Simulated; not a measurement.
K3Sb, response to strain

Consider K3Sb (space group P6_3/mmc, No. 194; a = 6.0148 Å, c = 10.6768 Å). Axes: x lies along a and z along c of the hexagonal cell.

Strains are applied to the cell and any free atomic positions relax; under biaxial strain the out-of-plane vector relaxes too.

All numbers come from an electronic-structure code, PBEsol, PAW, cutoff 420 eV, scalar-relativistic without spin-orbit coupling.

| biaxial strain, plane normal [001], relaxed out of plane (%) | out-of-plane strain (%) |
|---|---|
| 0 | 0.00 |
| 0.75 | -0.19 |
| 1.5 | ? |
| 2.25 | -0.53 |
| 3 | -0.69 |

**Question.** Fit ε⊥ = −νε + γε² (strains in %) to the rows shown and predict the withheld row.

**Answer.** Least squares on the printed values gives ν = 0.26 (the biaxial Poisson response) and γ = 0.009 (largest residual 0.00 %); this predicts -0.37 %, and the run gives -0.36 %, in agreement.

Whether these cells are dynamically stable was not tested.
